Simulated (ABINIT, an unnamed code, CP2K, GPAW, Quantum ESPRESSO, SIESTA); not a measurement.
# One structure in several programs: HgTe (Cmcm, 4 atoms in the cell)

Self-consistent single point.

```xyz
4
Lattice="3.0554 -3.5397 0.0000 3.0554 3.5397 0.0000 0.0000 0.0000 5.9199" Properties=species:S:1:pos:R:3 pbc="T T T"
Hg     3.0554     1.1111     4.4399
Hg     3.0554    -1.1111     1.4800
Te     3.0554    -2.0163     4.4399
Te     3.0554     2.0163     1.4800
```

All programs got the same cell, k-point mesh and kind of occupations (in the unnamed code's words: kpoints.mp_grid.grid = 5 5 4; scf.occupations.method = fermi_dirac; scf.occupations.width = 0.1 eV); potentials, basis and cutoffs are each program's usual ones.

```
code                                                                                                                                      model  pressure (GPa)  largest force (eV/Å)  k-points       cutoff
----------------  -----------------------------------------------------------------------------------------------------------------------------  --------------  --------------------  --------  -----------
Quantum ESPRESSO                                                                           PBEsol, GBRV 1.5 ultrasoft (PBESOL) pseudopotentials           -5.07                 0.303        27        40 Ry
GPAW                                                                                      PBEsol, GPAW PAW datasets PBEsol (made by gpaw-setup)           -5.17                 0.317        27       550 eV
unnamed                                                                                                         PBEsol, PAW files made with PBE           -5.17                 0.318        27       420 eV
CP2K                                                                 PBEsol, GPW, DZVP-MOLOPT-SR-GTH basis, GTH-PBE potentials (GTH_POTENTIALS)           -4.17                 0.237        51  grid 500 Ry
ABINIT                                                           PBEsol, norm-conserving pseudopotentials (PseudoDojo nc-sr-04 PBEsol standard)           -5.21                 0.321        27        41 Ha
SIESTA            GGA PBEsol, numerical atomic orbitals DZP, PseudoDojo PBEsol standard norm-conserving potentials (rewritten from UPF to PSML)           -6.63                 0.305        53  grid 300 Ry
```

Size of the force on each atom (eV/Å): Sizes of forces hide their directions.

```tsv
code	Hg1	Hg2	Te3	Te4
Quantum ESPRESSO	0.037	0.037	0.303	0.303
GPAW	0.052	0.052	0.317	0.317
unnamed code	0.044	0.044	0.318	0.318
CP2K	0.047	0.047	0.237	0.237
ABINIT	0.043	0.043	0.321	0.321
SIESTA	0.092	0.092	0.305	0.305
```

No clean gap comes from Quantum ESPRESSO, GPAW, the unnamed code, CP2K, ABINIT and SIESTA: levels at the Fermi energy touch, overlap or are partly filled at this smearing.

The spread over the programs that give each value: pressure within 2.46 GPa; largest force within 0.084 eV/Å.

The starting cell comes from a database of computed structures (which also holds hypothetical and non-ambient phases and stackings), without a prior relaxation at this level. Its lattice was rescaled by a random factor within 2.5 % of one. On the unnamed code's run: Spin-orbit coupling is off. In the base run, with a pressure of about -5 GPa the cell is away from its equilibrium volume at this level. The run gives no clean gap (levels at the Fermi energy touch, overlap or are partly filled at this smearing), which alone does not show that the compound is a metal.

Why do the programs differ, and what cannot be compared?

Differences of this kind can come from the potentials, where these differ, and from what each basis and cutoff leave unconverged. The valence holds different numbers of electrons (Quantum ESPRESSO 36, GPAW 48, the unnamed code 72, CP2K 36, ABINIT 72, SIESTA 72). The zero of total energies and Fermi levels follows the potentials and each program's conventions, so they are not compared here. CP2K and SIESTA use small atom-centred bases, whose incompleteness enters pressures, forces and empty levels differently from a plane-wave cutoff. The unnamed code's pressure is given at a fixed set of plane waves, as the other plane-wave codes print theirs; with its correction for the finite basis it is -5.14 GPa. The programs reduce the same mesh by symmetry to different extents, which changes the work and not the result. In the pressure, SIESTA (by 1.46) lies more than 1 GPa from the median of the plane-wave programs. In the largest force, CP2K lies lowest, at 0.237 eV/Å against 0.303 to 0.321 eV/Å in the plane-wave programs.

Left out of this page: Elk (not drawn, or without a comparable value); FLEUR (with a known weakness of the program).

Keys are those of the unnamed code.
